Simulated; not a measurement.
Subject: the surface energy of the Ir(100) slab, the mean of its two faces. Reaction: 6 Ir (fcc) → cell A.

Cell A: a slab of Ir (fcc, Fm-3m) cut along (100), 6 atoms, square cell of 2.74 Å (7.5 Å²), symmetry P4/nmm, 9.5 Å thick under 16 Å of vacuum, in-plane vectors held at the crystal's; planes from bottom to top: Ir × 6; all atoms within 0.5 Å of the crystal's sites, so no reconstruction, though the real clean Ir(100) face reconstructs to a quasi-hexagonal top layer; spin state with PBE: run without spin, k-point mesh 17×17×1.
```yaml
crystal:
  lattice:
    - [2.73774, 0.00000, 0.00000]
    - [0.00000, 2.73774, 0.00000]
    - [0.00000, 0.00000, 25.67938]
  atoms:
    - { symbol: Ir, position: [0.50000, 0.50000, 0.31503] }
    - { symbol: Ir, position: [0.00000, 0.00000, 0.38627] }
    - { symbol: Ir, position: [0.50000, 0.50000, 0.46221] }
    - { symbol: Ir, position: [0.00000, 0.00000, 0.53779] }
    - { symbol: Ir, position: [0.50000, 0.50000, 0.61373] }
    - { symbol: Ir, position: [0.00000, 0.00000, 0.68497] }
```

Reference: Ir (fcc, Fm-3m), 1 atom in the cell, a perfect crystal on lattice vectors that match the other cells'; spin state with PBE: run without spin, k-point mesh 17×17×24 on the run's own vectors.

All numbers come from an electronic-structure code, plane waves with PAW, the program's default PAW set, cutoff 420 eV, 500 eV for r2SCAN. The structures are at rest with PBE, within the held lattices; other levels are single points on them. Neutral cells; Fermi-Dirac smearing of at most 0.10 eV in the solids, energies taken to zero width. The lattices are those relaxed with PBE, so at other levels the solids can be strained, which can widen or narrow the spread. A dispersion term (D3(BJ), or D4 for r2SCAN) was computed beside these levels and is taken off wherever the name lacks it. Nuclei at rest; no vibrational terms. Cells are local rest points, mostly with their start's symmetry. The runs are scalar-relativistic, without spin-orbit coupling. No correction for cell size.

Problem. Predict the value from PBE.

Solution. 2.86 J/m², for 6 Ir (fcc) → cell A.

Problem. What do the other levels give, and how wide is the spread?

Solution. 
| Method | value (J/m²) | less PBE |
|---|---|---|
| r2SCAN | 3.14 | 0.28 |

The levels span 0.28 J/m², from PBE (2.86) to r2SCAN (3.14).
